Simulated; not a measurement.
## Generalised stacking-fault line: NaF (rock salt), {110} plane, cut in the gap of 1.66 Å between FNa and FNa layers, slip along 1/2<110>

The numbers are results of PBE (plane waves to 420 eV, PAW), not measurements.

One fault in a tilted periodic cell of 10 layers (16.621 Å high, held); atoms relax along the normal alone, which with the held height raises the peaks somewhat. Slip vector 3.324 Å long. k-points: Γ-centred 6×8×2 mesh; occupations: Fermi-Dirac, 0.050 eV; spin polarisation not allowed. No spin-orbit coupling.

```
fraction of slip | γ (mJ/m²)
    0.000 |  0
    0.083 | ###### 67
    0.167 | ############### 178
    0.250 | ###################### 265
    0.333 | ########################### 321
    0.417 | ############################# 352
    0.500 | ############################## 362
    0.583 | ############################# 352
    0.667 | ########################### 320
    0.750 | ###################### 265
    0.833 | ############### 178
    0.917 | ###### 67
```

The highest fault energy on the line comes out as 362 mJ/m² at 0.50 of the slip and the inner minima (faults that can rest on this line) is none on the points computed. The steepest rise (ideal shear stress of rigid slip, from neighbouring points) is 4.0 GPa and the pressure of the held cell at the peak comes out as 1.47 GPa.
